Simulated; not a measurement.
# Carrier properties of WO3 (P6/mmm)

Here is the system:

```yaml
crystal:
  lattice:
    - [7.38930, 0.00000, 0.00000]
    - [-3.69465, 6.39932, 0.00000]
    - [0.00000, 0.00000, 3.79956]
  atoms:
    - { symbol: W, position: [0.50000, 0.50000, 0.00000] }
    - { symbol: W, position: [0.00000, 0.50000, 0.00000] }
    - { symbol: W, position: [0.50000, 0.00000, 0.00000] }
    - { symbol: O, position: [0.21456, 0.42913, 0.00000] }
    - { symbol: O, position: [0.78544, 0.57087, 0.00000] }
    - { symbol: O, position: [0.78544, 0.21456, 0.00000] }
    - { symbol: O, position: [0.21456, 0.78544, 0.00000] }
    - { symbol: O, position: [0.57087, 0.78544, 0.00000] }
    - { symbol: O, position: [0.42913, 0.21456, 0.00000] }
    - { symbol: O, position: [0.00000, 0.50000, 0.50000] }
    - { symbol: O, position: [0.50000, 0.00000, 0.50000] }
    - { symbol: O, position: [0.50000, 0.50000, 0.50000] }
```

The numbers are results of PBEsol, rigid bands (plane waves, PAW, scalar-relativistic), not measurements. How the cell was made: cell and atoms relaxed with PBEsol.

```json
{
  "band_gap": "0.61 eV",
  "electron conductivity mass (300 K, dilute)": "0.49 (x), 0.49 (y), 0.169 (z) mₑ",
  "effective density of states N_c (300 K)": "1.1e19 cm⁻³",
  "density_of_states_mass_electrons": "0.58 mₑ",
  "Seebeck coefficient, n-type 1e19 cm⁻³, 300 K": "-336 μV/K",
  "best n-type power factor at 300 K for τ = 10 fs (best axis; densities from 1e16 to 1e21 cm⁻³ tried, whether or not they can be reached)": "38 μW/(cm·K²) at 1e20 cm⁻³"
}
```

Rigid bands; masses and Seebeck coefficients take one relaxation time τ for all states and one kind of carrier; polarons and phonon drag are left out. Spin-orbit coupling is left out; with 5d elements it also splits d-like band edges.

WO3 (P6/mmm) is not the form stable at room temperature and pressure; it is a metastable, high-pressure, high- or low-temperature or hypothetical form.
